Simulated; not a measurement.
Start from WS2 in the 2H-MoS2 type structure (space group P6_3/mmc, No. 194; a = 3.1148 Å, c = 11.7731 Å; layered, stacked along the Cartesian z axis).

One thing is altered: full substitution W → Mo; the structure is relaxed again.

Levels (PAW): PBEsol-D3(BJ) (420 eV, no SOC); r2SCAN (500 eV, no spin-orbit coupling).

The geometry is relaxed with PBEsol-D3(BJ).

| Item | Value |
|---|---|
| PBEsol-D3(BJ) smallest direct gap | 1.79 eV |
| PBEsol-D3(BJ) gap character | indirect, Γ → K–Γ (44 % along) |
| PBEsol-D3(BJ) lowest conduction level above the VBM at special points | K 1.04 eV; H 1.05 eV; M 1.60 eV; L 1.63 eV |

Question: How does going to r2SCAN change the smallest direct gap, gap character and lowest conduction level above the VBM at special points?

Answer: The smallest direct gap rises by 0.122 eV to 1.92 eV; the gap character is still indirect, Γ → K–Γ (44 % along); the lowest conduction level above the VBM at special points goes from K 1.04 eV; H 1.05 eV; M 1.60 eV; L 1.63 eV to K 1.13 eV; H 1.13 eV; M 1.71 eV; L 1.74 eV.

Single points use the geometry relaxed with PBEsol-D3(BJ). No phonon test of stability was made.
